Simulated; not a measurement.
Cell and atoms of amorphous Si28C28H20: The frame is taken from the quench, at a set temperature of 300 K (mean kinetic temperature of the stretch 386 K), run with the CHGNet potential and a short-range wall. The volume is set by the preparation, not predicted. It is a model cell: composition and starting density were chosen by hand, and all elements were melted together. Levels lie close to the Fermi energy in this frame, and no moments were tried. The stretch lasted under a few ps.

```
C7H5Si7
1.0
    9.51930     0.00000     0.00000
    0.00000     9.51930     0.00000
    0.00000     0.00000     9.51930
Si C H
28 28 20
Cartesian
  6.63974   1.24897   1.09192
  4.32307   5.51903   6.34546
  9.47276   4.79903   2.02545
  2.77806   5.60259   0.75434
  1.11413   4.89268   4.40105
  4.45917   8.93786   6.16876
  2.92203   3.23514   6.73082
  2.21539   8.89498   0.02893
  5.25756   6.79187   8.53773
  6.35898   6.66608   5.14732
  7.42676   7.53522   0.99913
  8.62949   1.22996   3.36829
  3.56399   0.23754   4.09597
  2.79038   7.74814   6.93813
  7.00039   0.02064   4.33212
  5.42917   0.81581   7.80315
  7.71788   9.34788   8.08264
  9.32935   0.61100   1.06640
  5.29957   2.94011   8.58365
  3.74767   5.41357   3.55446
  5.09174   4.60966   1.18038
  7.31328   5.09910   1.01196
  8.11941   7.01130   7.76234
  4.49901   8.61050   0.28532
  0.52436   7.57036   2.43828
  5.82445   1.99233   5.63467
  5.28726   1.42675   3.28256
  1.28730   0.81938   3.98618
  5.22857   5.25284   4.72152
  1.12238   6.71922   4.09563
  0.20830   9.34972   2.68366
  7.81796   9.27265   0.38261
  6.99373   6.40418   9.12787
  5.21785   7.18877   6.62974
  1.43987   1.05548   0.19754
  6.11703   7.60778   2.41057
  8.34514   3.57315   0.95839
  1.33744   8.16564   8.03491
  1.76789   4.30074   1.81333
  7.92376   6.31148   6.10163
  1.54235   2.10643   7.49835
  4.13664   4.32322   7.75798
  0.06387   2.70823   7.35260
  4.78881   7.55903   1.94396
  6.52509   7.87009   3.68922
  8.24868   2.20883   1.48549
  2.42941   4.14530   3.22263
  4.13977   5.16336   9.02729
  1.91073   2.15756   8.96476
  2.60497   6.64246   4.43145
  8.70247   6.41449   1.85734
  2.71387   6.19130   5.88799
  0.39787   6.90444   8.35290
  4.16670   6.18774   1.90657
  1.92933   4.79800   6.16769
  8.99498   4.16150   3.97662
  2.78961   2.74626   9.23106
  0.36559   6.64143   9.45160
  0.78731   6.04047   7.86429
  2.77087   3.12732   3.23743
  8.08689   4.67354   4.38057
  1.55473   1.09306   6.96937
  1.68658   3.29045   1.33696
  0.68643   7.25661   4.93362
  1.18758   4.83925   6.94107
  7.84473   5.25401   6.32820
  8.72808   6.39740   5.41411
  1.85312   7.85932   1.19241
  0.81842   8.94310   7.51728
  9.00447   2.78625   8.23618
  5.70855   4.31955   4.42443
  0.58805   0.32344   5.20957
  0.07456   3.75878   6.99876
  8.97494   2.15228   6.61146
  3.13167   7.66427   4.30297
  8.86427   3.09987   4.30014
```

These are PBE, scalar-relativistic without spin-orbit coupling (plane waves to 420 eV, PAW) values and carry that method's errors. Sampling: one k-point at (1/4, 1/4, 1/4); Fermi-Dirac width 0.05 eV; no spin polarisation. One k-point is coarse where levels lie close to the Fermi energy, as here: forces can move by some tenths of an eV/Å on a denser mesh.

Q: What static pressure (without the ions' kinetic part) does the frame have on this sampling and cutoff?

A: 2.80 GPa

Q: What forces act on the atoms?

A: 
| atom | Fx | Fy | Fz |
|---|---|---|---|
| Si1 | -0.28 | -0.68 | -0.21 |
| Si2 | 1.69 | 0.23 | -0.97 |
| Si3 | -0.97 | -3.11 | 0.74 |
| Si4 | 0.30 | -0.13 | -0.05 |
| Si5 | -0.55 | -2.42 | 1.76 |
| Si6 | 0.72 | 0.34 | 0.13 |
| Si7 | 0.09 | 0.19 | -0.89 |
| Si8 | 0.22 | 0.79 | 0.03 |
| Si9 | -0.16 | 0.29 | -0.32 |
| Si10 | -0.87 | 1.15 | 0.04 |
| Si11 | 0.49 | 0.93 | 0.91 |
| Si12 | -0.17 | 1.40 | -0.99 |
| Si13 | 0.20 | -0.21 | -0.10 |
| Si14 | -1.40 | -0.50 | 0.55 |
| Si15 | -1.43 | 0.17 | 0.55 |
| Si16 | 0.31 | -1.24 | 0.52 |
| Si17 | -1.18 | 0.11 | -1.00 |
| Si18 | 0.71 | 1.73 | -1.50 |
| Si19 | 0.12 | 0.60 | 0.39 |
| Si20 | 0.52 | 1.04 | -0.28 |
| Si21 | -0.86 | -0.77 | -0.70 |
| Si22 | 0.22 | -0.82 | -1.45 |
| Si23 | 0.30 | 1.25 | 0.70 |
| Si24 | 0.32 | 0.55 | -0.21 |
| Si25 | -1.15 | -0.93 | 1.67 |
| Si26 | -0.65 | -0.17 | -0.31 |
| Si27 | 0.96 | 0.60 | -0.92 |
| Si28 | 0.23 | -0.34 | -0.48 |
| C29 | -0.40 | -1.01 | -0.48 |
| C30 | 1.44 | 0.21 | -1.54 |
| C31 | 0.53 | -0.08 | 0.00 |
| C32 | 0.07 | 0.01 | 1.37 |
| C33 | -0.18 | -0.47 | -0.36 |
| C34 | 0.50 | -0.02 | 0.71 |
| C35 | -0.44 | -0.04 | 0.95 |
| C36 | 0.59 | 0.67 | -0.90 |
| C37 | 0.86 | 0.39 | 2.34 |
| C38 | -0.07 | -2.31 | 1.05 |
| C39 | 0.49 | 0.60 | -0.27 |
| C40 | -0.87 | -0.58 | -0.48 |
| C41 | -1.19 | 1.23 | -0.05 |
| C42 | 1.09 | -0.93 | 0.98 |
| C43 | 0.72 | 0.06 | -2.03 |
| C44 | -1.30 | -1.82 | -1.40 |
| C45 | 0.62 | -0.52 | 2.67 |
| C46 | 0.15 | 0.64 | -0.52 |
| C47 | -0.46 | 0.64 | -0.51 |
| C48 | -0.32 | 0.81 | -0.92 |
| C49 | -0.33 | -2.66 | -0.44 |
| C50 | 1.36 | 1.76 | 0.37 |
| C51 | 0.22 | 0.99 | -0.84 |
| C52 | -1.09 | -1.34 | 1.64 |
| C53 | 0.35 | 1.27 | 0.58 |
| C54 | -0.65 | 1.31 | 1.21 |
| C55 | -0.15 | 1.04 | -2.42 |
| C56 | -0.05 | 0.78 | -0.41 |
| H57 | 0.27 | 0.00 | 0.37 |
| H58 | 0.09 | 0.36 | -0.88 |
| H59 | 0.45 | -0.66 | -0.27 |
| H60 | 0.10 | -0.71 | 0.72 |
| H61 | 0.76 | -0.06 | -0.74 |
| H62 | 0.15 | 1.06 | 1.00 |
| H63 | -0.07 | 0.70 | 0.06 |
| H64 | -0.58 | 0.39 | -0.03 |
| H65 | -0.32 | 0.31 | 0.36 |
| H66 | -0.01 | -0.83 | 0.05 |
| H67 | 0.95 | 0.21 | -0.25 |
| H68 | -0.49 | -0.25 | 0.36 |
| H69 | -0.79 | 0.95 | -0.41 |
| H70 | -0.32 | -0.39 | 1.47 |
| H71 | 0.19 | -0.35 | 0.12 |
| H72 | 0.16 | -0.49 | 0.58 |
| H73 | -0.07 | -0.62 | -0.04 |
| H74 | 0.29 | 0.04 | 0.11 |
| H75 | -0.38 | -0.96 | 0.05 |
| H76 | 0.38 | 0.55 | -0.52 |
(forces in eV/Å)
